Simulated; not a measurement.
## CdS: response to strain

Consider CdS in the zinc blende structure (space group F-43m, No. 216; a = 5.9271 Å). Axes: x, y, z lie along the cube axes.

Strains are applied to the cell and any free atomic positions relax; under biaxial strain the out-of-plane vector relaxes too.

Calculations: PBE/PAW, no spin-orbit coupling, earlier PAW set.

Candidates:
(a) biaxial strain +3.00 %, plane normal [110], relaxed out of plane
(b) biaxial strain −0.91 %, plane normal [001], relaxed out of plane
(c) isotropic strain −0.73 %

Base values:

```
Quantity   Result
--------  -------
Band gap  1.04 eV
```

Problem. Order them by band gap, highest first.

Solution. (c) isotropic strain −0.73 % (1.09 eV), (b) biaxial strain −0.91 %, plane normal [001], relaxed out of plane (1.03 eV), (a) biaxial strain +3.00 %, plane normal [110], relaxed out of plane (0.81 eV)

A biaxial case was relaxed in a doubled cell and then solved in the primitive one. Whether these cells are dynamically stable was not tested.
